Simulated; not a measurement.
Starting structure for the (010) surface of monoclinic HfO2 in its 1x1 cell (cut with top plane O, bottom plane O), relaxed from an ideal cut (the real face may reconstruct), outermost plane spacing 0.67 Å in the ideal cut (one of several cuts of this face), with 1 Hf a cell over the bulk's ratio, from a spin-polarised start.

```xyz
28
Lattice="5.1615 0.0000 0.0000 0.8983 5.2765 0.0000 0.0000 0.0000 28.5000" Properties=species:S:1:pos:R:3 pbc="T T T"
O      0.9316     3.4376     8.1445
Hf     1.6852     1.5387     8.8145
Hf     4.3746     3.7378     9.2615
O      5.1282     1.8389     9.9315
O      2.3395     0.1232    10.3035
O      2.7887     2.7614    10.3785
O      5.5774     4.4772    10.7505
Hf     3.9255     1.0995    11.4205
Hf     2.1343     4.1770    11.8675
O      0.4824     0.7994    12.5375
O      3.2712     2.5151    12.9095
O      3.7203     5.1534    12.9845
O      0.9316     3.4376    13.3565
Hf     1.6852     1.5387    14.0265
Hf     4.3746     3.7378    14.4735
O      5.1282     1.8389    15.1435
O      2.3395     0.1232    15.5155
O      2.7887     2.7614    15.5905
O      5.5774     4.4772    15.9625
Hf     3.9255     1.0995    16.6325
Hf     2.1343     4.1770    17.0795
O      0.4824     0.7994    17.7495
O      3.2712     2.5151    18.1215
O      3.7203     5.1534    18.1965
O      0.9316     3.4376    18.5685
Hf     1.6852     1.5387    19.2385
Hf     4.3746     3.7378    19.6855
O      5.1282     1.8389    20.3555
```

Calculation: PBE (plane waves to 420 eV, PAW).

Slab: 28 atoms, Hf10O18, 12.2 Å thick at the start; k 5x5x1, smearing 0.025 eV, dipole-corrected; all atoms relaxed; start symmetry kept, larger cells not searched; spin-polarised from one start with parallel moments (other orders not tried), no spin-orbit, no U.

**Question.** Which atoms move most when this structure relaxes, how far, and what energy is gained?

**Answer.** the energy falls by 1.18 eV. The run ends with a moment of 3.6 μB a cell, a value that depends on the mesh. Moves over a fifth of the largest (Å, atoms counted from 1):

| atom | Δx | Δy | Δz |
|---|---|---|---|
| O1 | -0.18 | -0.15 | -0.11 |
| O28 | 0.18 | 0.15 | 0.11 |
| Hf2 | 0.02 | 0.23 | 0.07 |
| Hf27 | -0.02 | -0.23 | -0.07 |
| O5 | 0.03 | -0.02 | -0.10 |
| O24 | -0.03 | 0.02 | 0.10 |
| O6 | -0.06 | -0.02 | 0.03 |
| O23 | 0.06 | 0.02 | -0.03 |
| O4 | -0.05 | -0.04 | -0.01 |
| O7 | -0.01 | -0.05 | 0.04 |
| O22 | 0.01 | 0.05 | -0.04 |
| O25 | 0.05 | 0.04 | 0.01 |

Path of the relaxation:

```
step  E − E_final (eV)  largest force component (eV/Å)
----  ----------------  ------------------------------
1                1.176                           2.702
2                0.225                           0.694
3                0.040                           0.280
5                0.006                           0.092
6                0.003                           0.167
7                0.000                           0.045
8                0.000                           0.007
```
